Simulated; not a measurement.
**Effect of pressure 15 GPa on PtS**

Base system: PtS (space group P4_2/mmc, No. 131; a = 3.4751 Å, c = 6.0673 Å).

It is then changed as follows: cell and atoms relaxed at a pressure of 15 GPa.

Calculations: PBEsol (PAW; 420 eV plane waves; scalar-relativistic without spin-orbit coupling). Settings: 10×10×6 k-points, 0.05 eV Fermi–Dirac smearing.

| quantity | base | changed | shift |
|---|---|---|---|
| lattice parameter a | 3.475 Å | 3.308 Å | -0.167 Å |
| c/a ratio | 1.746 | 1.846 | +0.100 |
| shortest interatomic distance | 2.306 Å | 2.251 Å | -0.055 Å |
| enthalpy H = E + PV relative to the base's energy | – | +1.63 eV/atom | – |
| band gap | 0.52 eV | 0.48 eV | -0.04 eV |
| gap character | direct at M | indirect, M → Z–R (50 % along) | – |
| width of the top valence band | 1.62 eV | 2.19 eV | +0.57 eV |

With Pt present, leaving out spin-orbit coupling can change the band edges. Load acts through the strain it causes; cell and atoms are relaxed under it. No phonon test of stability was made. Competing high-pressure phases were not computed.
